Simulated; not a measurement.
GaN, thickness series

Start from GaN in the wurtzite structure (space group P6_3mc, No. 186; a = 3.218 Å, c = 5.243 Å). Axes: x lies along a and z along c of the hexagonal cell.

Free-standing slabs (4 atom(s) a layer) normal to the y axis with 15 Å of vacuum; in-plane cell held at bulk.

Levels (PAW): PBE (420 eV, without spin-orbit coupling); r2SCAN (500 eV, spin-orbit coupling left out).

The base cell above is that of PBE; each level relaxes its own structures.

| case | shift of the gap caused by the change, PBE | shift of the gap caused by the change, r2SCAN |
|---|---|---|
| 1 layer | +0.65 eV | +0.49 eV |
| 2 layers | +0.09 eV | [?] |
| 3 layers | -0.22 eV | [?] |
| 4 layers | -0.25 eV | -0.38 eV |

**Question.** Complete the table.

**Answer.** 
- 2 layers, shift of the gap caused by the change, r2SCAN: -0.07 eV
- 3 layers, shift of the gap caused by the change, r2SCAN: -0.36 eV

PBE lies above r2SCAN in every row, by 0.13 eV to 0.17 eV. They put the cases in the same order.

Stability against distortions was not tested.
